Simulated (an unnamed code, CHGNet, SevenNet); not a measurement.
**How the lattice parameter a of cubic perovskite RbCaF3 (cubic form, which distorts at low temperature) moves with the method**

No measured value is used here.

```tsv
level (code)	value (Å)
CHGNet 0.3.0	4.518
CHGNet-r²SCAN	4.450
SevenNet-0	4.520
LDA (unnamed code)	[?]
PBE (unnamed code)	[?]
PBEsol (unnamed code)	[?]
r²SCAN (unnamed code)	4.449
HSE06 (unnamed code)	4.479
PBE0 (unnamed code)	4.477
```

Question: Some entries are withheld; supply them.

Answer: 
- LDA (unnamed code), value (Å): 4.349
- PBE (unnamed code), value (Å): 4.514
- PBEsol (unnamed code), value (Å): 4.436

CHGNet 0.3.0, CHGNet-r²SCAN, SevenNet-0, LDA, PBE, PBEsol, r²SCAN, HSE06, PBE0: the relaxation could not lower the start's symmetry, so the cell can be a saddle point above a distorted one. Cutoffs and k meshes differ between the levels. The unnamed code's density-functional and Hartree–Fock values are scalar-relativistic unless marked +SOC, with PAW data made under PBE.

Machine-learned potentials (CHGNet 0.3.0, CHGNet-r²SCAN, SevenNet-0) are trained on DFT data: a solid inside that data is no test of them.
